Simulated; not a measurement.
Start of a relaxation of a free linear chain of Si atoms:

```yaml
crystal:
  lattice:
    - [11.00000, 0.00000, 0.00000]
    - [0.00000, 11.00000, 0.00000]
    - [0.00000, 0.00000, 4.40000]
  atoms:
    - { symbol: Si, position: [0.50000, 0.50000, 0.00000] }
    - { symbol: Si, position: [0.50000, 0.50000, 0.48000] }
```

Calculation: PBE (plane waves to 420 eV, PAW). Mesh 1×1×70. No spin polarisation, so a magnetic state wasn't tested. Isolated but for its images some 11 Å away. A hypothetical model. Fermi–Dirac width 0.02 eV. The period and the atoms' places along the axis are free. Symmetry keeps the chain straight, so buckling into a zigzag wasn't tested.

### Question
What does it relax into, and how much energy is released?

### Answer
The free energy falls by 0.064 eV a period.

```yaml
crystal:
  lattice:
    - [11.00000, 0.00000, 0.00000]
    - [0.00000, 11.00000, 0.00000]
    - [0.00000, 0.00000, 4.43261]
  atoms:
    - { symbol: Si, position: [0.50000, 0.50000, 0.99000] }
    - { symbol: Si, position: [0.50000, 0.50000, 0.49000] }
```
